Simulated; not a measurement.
Consider PbTiO₃ in the cubic perovskite structure (space group Pm-3m, No. 221; a = 3.966 Å). Axes: x, y, z lie along the cube axes.

Computed with plane-wave PAW DFT at the PBE level (unnamed code 420 eV), no spin-orbit coupling.

Strains are applied to the cell and any free atomic positions relax.

One change was made to it. Results:

The shortest interatomic distance decreases by 0.003 Å to 1.980 Å; the energy grows by 3.0 meV/atom; the band gap falls by 0.04 eV (1.66 eV → 1.62 eV).

Task: Which of these changes matches the shifts?
(A) strain tensor (xx, yy, zz, yz, xz, xy) = (+0.83, −0.14, −0.16, +0.35, +1.19, −0.25) %
(B) uniaxial strain ε_yy = +2.42 %
(C) uniaxial strain ε_xx = +2.46 %
(D) isotropic strain +1.26 %

Result: A, strain tensor (xx, yy, zz, yz, xz, xy) = (+0.83, −0.14, −0.16, +0.35, +1.19, −0.25) %. For comparison, the energy relative to the base in the other runs: uniaxial strain ε_xx = +2.46 % gives +6.1 meV/atom; isotropic strain +1.26 % gives +9.2 meV/atom; uniaxial strain ε_yy = +2.42 % gives +5.9 meV/atom.

With Pb present, leaving out spin-orbit coupling can change the band edges. Stability against distortions was not tested. All final runs are without spin polarisation. Many cubic perovskites are stable only at high temperature; tilts and polar distortions were not tested. This is not the structure that PbTiO3 has at room temperature and ambient pressure.
